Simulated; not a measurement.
## MoSe2, response to strain

Consider MoSe$_{2}$ in the 2H-MoS2 type structure (space group P6_3/mmc, No. 194; layered, stacked along the Cartesian z axis).

```
CELL_PARAMETERS angstrom
      3.27700     0.00000     0.00000
     -1.63850     2.83796     0.00000
      0.00000     0.00000    12.73101
ATOMIC_POSITIONS crystal
  Mo 0.33333 0.66667 0.25000
  Mo 0.66667 0.33333 0.75000
  Se 0.33333 0.66667 0.61852
  Se 0.66667 0.33333 0.11852
  Se 0.66667 0.33333 0.38148
  Se 0.33333 0.66667 0.88148
```

Cartesian axes are those of the cell as printed.

Strains are applied to the cell and any free atomic positions relax; under biaxial strain the out-of-plane vector relaxes too.

All numbers come from PBE-D3(BJ)/PAW, spin-orbit coupling left out, earlier PAW set.

Notes on the quantities. pressure: mean of the normal stresses, compression positive; electron mass: principal values; hole mass: principal values.

```tsv
variant	pressure	gap character	electron mass	width of the top valence band	hole mass
base	-0.01 GPa	indirect, Γ → K–Γ (47 % along)	0.47, 0.47, 0.67 mₑ (off the special points)	1.39 eV	0.75, 0.75, 1.6 mₑ (at Γ)
biaxial strain −3.43 %, plane normal [001], relaxed out of plane	5.75 GPa	indirect, K → K–Γ (47 % along)	0.37, 0.39, 0.52 mₑ (off the special points)	1.10 eV	0.77, 0.77, 0.84 mₑ (at K)
biaxial strain +1.12 %, plane normal [001], relaxed out of plane	-1.59 GPa	indirect, Γ → K–Γ (47 % along)	0.49, 0.52, 0.73 mₑ (off the special points)	1.41 eV	0.65, 0.65, 1.9 mₑ (at Γ)
biaxial strain +2.08 %, plane normal [001], relaxed out of plane	-2.85 GPa	–	0.52, 0.58, 0.83 mₑ (off the special points)	1.43 eV	0.59, 0.59, 2.2 mₑ (at Γ)
isotropic strain −2.91 %	6.96 GPa	indirect, Γ → K–Γ (47 % along)	0.35, 0.38, 0.52 mₑ (off the special points)	1.39 eV	0.73, 0.73, 2.0 mₑ (at Γ)
isotropic strain −2.71 %	6.39 GPa	indirect, Γ → K–Γ (47 % along)	0.36, 0.39, 0.53 mₑ (off the special points)	1.38 eV	0.73, 0.73, 1.9 mₑ (at Γ)
isotropic strain +1.33 %	-2.29 GPa	indirect, Γ → K–Γ (47 % along)	0.51, 0.54, 0.77 mₑ (off the special points)	1.35 eV	0.74, 0.74, 1.6 mₑ (at Γ)
```

Effective masses come from finite differences of ±0.01 Å⁻¹. Stability against distortions was not tested.
